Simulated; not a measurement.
Base system: SiC in the zinc blende structure (space group F-43m, No. 216; a = 4.356 Å).

The other end (x = 1) is PdC in the zinc blende structure (space group F-43m, No. 216; a hypothetical phase, not in the database extracts checked): 12.83 Å³/atom, gap zero; this end may not be an ambient phase.

Method: r2SCAN, no spin-orbit coupling.

For the base:

| Quantity | Value |
|---|---|
| Volume per atom | 10.33 Å³ |

The change: a fraction x = 0.5 of the Si sites is given to Pd, ordered in a cell of 8 atoms (starting symmetry Cm) and fully relaxed.

Starting cell:

```xyz
8
Lattice="0.0000 -2.2626 -2.2626 -2.2626 -2.2626 4.5251 -4.5251 2.2626 -2.2626" Properties=species:S:1:pos:R:3 pbc="T T T"
C     -3.3938    -1.1313     1.1313
C     -5.6564    -1.1313    -1.1313
C     -3.3938     1.1313    -1.1313
C     -1.1313    -1.1313    -1.1313
Pd     0.0000     0.0000     0.0000
Si    -2.2626     0.0000    -2.2626
Pd    -2.2626    -2.2626     0.0000
Si    -4.5251     0.0000     0.0000
```

Question: What happens to the mean first-shell distances and volume per atom?

Answer: The mean first-shell distances comes out as Si–C 1.857 Å (end compound 1.886 Å), Pd–C 2.082 Å (end compound 2.027 Å); the volume per atom rises by 1.085 Å³ to 11.42 Å³. The means hide a spread in bond lengths: one of the four C atoms has three short bonds to Si (1.83 to 1.85 Å) and a longer one to its single Pd neighbour.

These are small ordered cells, not random alloys; other orderings at the same x differ. Whether these cells are dynamically stable was not tested. The final runs are not spin-polarised.
